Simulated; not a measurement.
Start from InN in the zinc blende structure (space group F-43m, No. 216; a = 5.0490 Å).

(Cell as relaxed with PBE.)

Levels (PAW): PBE (420 eV, no SOC); r2SCAN (500 eV, no SOC).

Each level relaxes its own structure.

```
base                      PBE    r2SCAN
-------------------  --------  --------
volume per atom      16.09 Å³  15.62 Å³
lattice parameter a   5.049 Å   4.999 Å
band gap                 zero      zero
```

One thing is altered: every lattice vector is shortened by 1.30 %; the atoms relax in the strained cell.

```csv
quantity,PBE,r2SCAN
energy relative to the base (free energy F),+9.7 meV/atom,+11 meV/atom
pressure,5.2 GPa,6.0 GPa
band gap,zero,zero
```

PBE's energy relative to the base lies 1.1 meV/atom below r2SCAN's; PBE's pressure lies 0.8 GPa below r2SCAN's; the two agree on the band gap. Neither level is exact; r2SCAN is the comparison here, not a measurement.

The mesh was chosen for an insulator and is coarse for the gapless case. No phonon test of stability was made. The final runs are not spin-polarised. This is not the structure that InN has at room temperature and ambient pressure. A zero or small gap of InN can be the functional's error rather than a property of the material.
